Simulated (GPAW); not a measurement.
Checking a run of GPAW on the (001) slab of Sc (cut from a parent of space group no. 194; 2 atoms in the cell). The aim is a self-consistent single point with DFT PBE, plane waves, GPAW PAW datasets PBE (gpaw-data 1.0.1).

Cell that was meant: a = 3.2300 Å, b = 3.2300 Å, c = 18.6663 Å, α = 90.00°, β = 90.00°, γ = 120.00°.

Part of the input:

```python
                         [1.615003, 0.932421, 10.666297]],
              pbc=True)

calc = GPAW(mode=PW(30),
            xc='PBE',
            kpts=(13, 13, 1),
            occupations=FermiDirac(0.1),
```

Log, with long lists cut:

```
Input parameters:
  convergence: {forces: 0.001}
  kpts: [13 13  1]
  maxiter: 100
  mode: {ecut: 30.0,
         name: pw}
  nbands: -8
   [... lines left out ...]
   1 Sc     1.615003    0.932421   10.666297    ( 0.0000,  0.0000,  0.0000)

Unit cell:
           periodic     x           y           z      points  spacing
  1. axis:    yes    3.230003    0.000000    0.000000     5     0.5595
  2. axis:    yes   -1.615002    2.797265    0.000000     5     0.5595
  3. axis:    yes    0.000000    0.000000   18.666300    24     0.7778

  Lengths:   3.230003   3.230004  18.666300
  Angles:   90.000000  90.000000 120.000005

Effective grid spacing dv^(1/3) = 0.6551
     iter     time        total  log10-change:
                         energy   eigst   dens  force
iter:   1 --:--:--   387.213912
iter:   2 --:--:--   431.737061   -2.14  -0.22
iter:   3 --:--:--   401.349591   -3.50  -0.25
iter:   4 --:--:--   422.946307   -3.64  -0.23
iter:   5 --:--:--   742.418258   -0.92  -0.24
   [... 4 lines left out ...]
iter:  10 --:--:--   774.264027   -3.82  -1.44
iter:  11 --:--:--   774.251136   -4.52  -1.72
iter:  12 --:--:--   774.267108   -4.86  -2.01
iter:  13 --:--:--   774.269284   -7.28  -2.60
iter:  14 --:--:--   774.271104c  -7.62c -2.64
   [... lines left out ...]
iter:  19 --:--:--   774.278405c  -6.20  -3.07
iter:  20 --:--:--   774.278321c  -8.00c -3.37
iter:  21 --:--:--   774.278279c  -8.53c -3.41
iter:  22 --:--:--   774.278305c  -8.49c -3.42
iter:  23 --:--:--   774.278459c  -8.51c -3.43
iter:  24 --:--:--   774.278714c  -7.41c -3.45
iter:  25 --:--:--   774.278852c  -7.74c -3.58
iter:  26 --:--:--   774.278886c  -9.84c -3.75
iter:  27 --:--:--   774.279158c  -8.67c -3.80
iter:  28 --:--:--   774.279164c -11.05c -4.29c
iter:  29 --:--:--   774.279200c  -9.89c -4.31c -2.31
iter:  30 --:--:--   774.279197c -10.20c -4.51c -4.27c
Converged after 30 iterations.

Dipole moment: (0.000000, -0.000000, -0.000000) |e|*Ang

Energy contributions relative to reference atoms: (reference = -41577.766241)

Kinetic:       -2325.087906
Potential:     +2910.824900
External:        +0.000000
XC:            +181.793558
Entropy (-ST):   -0.048722
Local:           +6.773006
SIC:             +0.000000
--------------------------
Free energy:   +774.254836
Extrapolated:  +774.279197

Showing only first 2 kpts
 Kpt  Band  Eigenvalues  Occupancy
  0     9     -9.82878    2.00000
  0    10      0.17478    0.00000
  0    11      0.26772    0.00000
  0    12      0.32699    0.00000

  1     9    -10.05873    2.00000
  1    10     -0.92986    0.00800
  1    11     -0.35668    0.00003
  1    12      0.04306    0.00000

   [... lines left out ...]
Fermi level: -1.48166
   [... lines left out ...]

No gap
No difference between direct/indirect transitions
Energy (eV): 774.279197

Forces in eV/Ang:
  0 Sc   -0.00000    0.00000    9.92087
  1 Sc    0.00000    0.00000   -9.92087

Stress tensor:
     2.316117     0.000000     0.000000
     0.000000     2.316116     0.000000
     0.000000     0.000000     2.443782
Stress (GPa, Voigt): [3.710829e+02 3.710828e+02 3.915370e+02 0.000000e+00 0.000000e+00
 1.000000e-04]
```

Q: Is this run sound? If not, what is wrong?

A: The run is not sound. The fault is an energy in the wrong unit. A bare number is read in the key's own unit, and eV, Ry (13.6 eV) and Ha (27.2 eV) lie far apart, so the setting ends up far from the one that was meant. To fix it, convert the value to the unit that the key expects. The run converged in 30 iterations without an error; against the sound input the free energy rises by 391 eV/atom and the largest force goes from 0.405 to 9.921 eV/Å.

An input that runs soundly differs in these lines (not the only fix; some lines may just follow from the change or write a value another way):
```diff
-calc = GPAW(mode=PW(30),
+calc = GPAW(mode=PW(800),
```

With that input, the run converged in 32 iterations: free energy E − TS (from the program's reference atoms) -7.9560 eV; Fermi level (on the code's own zero) -0.78 eV; pressure averaged over the cell with its vacuum -0.42 GPa; largest force (vector length) 0.405 eV/Å (DFT PBE, plane waves, GPAW PAW datasets PBE (gpaw-data 1.0.1)).

On the sound input: the starting cell comes from a database of computed structures (which also holds hypothetical and non-ambient phases and stackings), without a prior relaxation at this level. The slab is cut from that crystal, and its faces are unrelaxed. Its lattice was rescaled in the plane by a random factor within 2.5 % of one.
